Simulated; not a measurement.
Start from ZnInGaO₄ (space group R3m, No. 160).

```yaml
crystal:
  lattice:
    - [1.67802, 0.96880, 8.70383]
    - [-1.67802, 0.96880, 8.70383]
    - [0.00000, -1.93761, 8.70383]
  atoms:
    - { symbol: In, position: [0.99692, 0.99692, 0.99692] }
    - { symbol: Ga, position: [0.21295, 0.21295, 0.21295] }
    - { symbol: Zn, position: [0.78120, 0.78120, 0.78120] }
    - { symbol: O, position: [0.13648, 0.13648, 0.13648] }
    - { symbol: O, position: [0.87896, 0.87896, 0.87896] }
    - { symbol: O, position: [0.28877, 0.28877, 0.28877] }
    - { symbol: O, position: [0.70473, 0.70473, 0.70473] }
```

Cartesian axes are those of the cell as printed.

Calculations: PBE, no spin-orbit coupling.

Before the change:

* **Band gap**: 1.11 eV
* **Valence-band top at Γ**: 0.00, 0.00, -0.48 eV

Now apply this change: uniaxial strain ε_xx = −1.04 %, all other strain components held at zero, atoms relaxed at fixed cell.

Question: Estimate the effect on the band gap.

Answer: The band gap grows by 0.02 eV to 1.13 eV.

Question: How does this affect the valence-band top at Γ?

Answer: The valence-band top at Γ (three highest levels, from the VBM) becomes 0.00, -0.03, -0.52 eV (base: 0.00, 0.00, -0.48 eV).

Question: Estimate the effect on the energy relative to the base.

Answer: The energy grows by 1.0 meV/atom.

Whether these cells are dynamically stable was not tested.
